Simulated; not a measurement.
## Gd, magnetic orders

The parent structure is Gd in the hcp (Mg type) structure (space group P6_3/mmc, No. 194; a = 3.648 Å, c = 5.835 Å; ferromagnetic).

Each order is relaxed in cell and atoms; arrows give the starting signs on the magnetic atoms.

All numbers come from PBE/PAW, scalar-relativistic without spin-orbit coupling.

Notes on the quantities. space group: of the atoms, moments ignored; energy relative to the base: σ→0; to 0.01 eV only: unlike meshes or grids.

```csv
change,space group,shortest interatomic distance,energy relative to the base
base,P6_3/mmc (No. 194),3.598 Å,0.00 eV/atom
"↑↓↑↓ start, q = (0, 1/2, 0), 4 atoms",Cmcm (No. 63),___,+0.01 eV/atom
"↑↓ start, q = (0, 0, 0), 2 atoms",P6_3/mmc (No. 194),___,-0.01 eV/atom
non-magnetic,P6_3/mmc (No. 194),___,___
```

**Question.** Complete the table.

**Answer.** 
- ↑↓↑↓ start, q = (0, 1/2, 0), 4 atoms, shortest interatomic distance: 3.560 Å
- ↑↓ start, q = (0, 0, 0), 2 atoms, shortest interatomic distance: 3.577 Å
- non-magnetic, shortest interatomic distance: 3.366 Å
- non-magnetic, energy relative to the base: +7.39 eV/atom

Real gadolinium orders ferromagnetically, like the base; plain PBE, with no U on the 4f shell, misses this here and puts the ↑↓ order slightly lower. The state of the 4f shell was not checked for lower solutions. No phonon test of stability was made. Spin-polarised in the final run: ↑↓↑↓ start, q = (0, 1/2, 0), 4 atoms, base and ↑↓ start, q = (0, 0, 0), 2 atoms; the other runs are not.
